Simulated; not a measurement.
Base system: La₂O₃ (space group P-3m1, No. 164; a = 3.935 Å, c = 6.126 Å).

The other end (x = 1) is Ba$_{2}$O$_{3}$ (space group P-3m1, No. 164; ferromagnetic; a hypothetical phase, not in the database extracts checked): 20.38 Å³/atom, gap zero; this end may not be an ambient phase.

Level of theory: Kohn–Sham DFT with the r2SCAN functional, run with PAW and 500 eV plane waves, without spin-orbit coupling.

Ba replaces a fraction x of La; each row is one arrangement (x, atoms in the cell, starting space group or random), fully relaxed.

One change was made to it. Results:

| quantity | base | after |
|---|---|---|
| band gap | 4.23 eV | zero |
| shortest interatomic distance | 2.366 Å | 2.386 Å |
| deviation of the volume from the linear (Vegard-type) interpolation | – | -1.1 % |

Question: Which change produced these results?
A) x(Ba) = 0.5, 10 atoms, P-3m1
B) x(Ba) = 0.75, 10 atoms, Cm
C) x(Ba) = 0.25, 10 atoms, Pm

Answer: A, x(Ba) = 0.5, 10 atoms, P-3m1. For comparison, the shortest interatomic distance in the other runs: x(Ba) = 0.75, 10 atoms, Cm gives 1.448 Å; x(Ba) = 0.25, 10 atoms, Pm gives 2.327 Å.

Other magnetic orders, which the real material may have, were not ruled out. A trial with spin polarisation found a lower state for one case, which could not be relaxed; the values given are those without spin. Each cell is one ordered arrangement of few atoms, which overstates ordering effects compared with a random alloy. Whether these cells are dynamically stable was not tested. Spin-polarised in the final run: BaLaO3 and Ba2O3; the other runs are not. An odd electron count without spin: Ba3LaO6 and BaLa3O6. Ba3LaO6 and BaLa3O6 have a high density of states at the Fermi level and may be magnetic at this level.
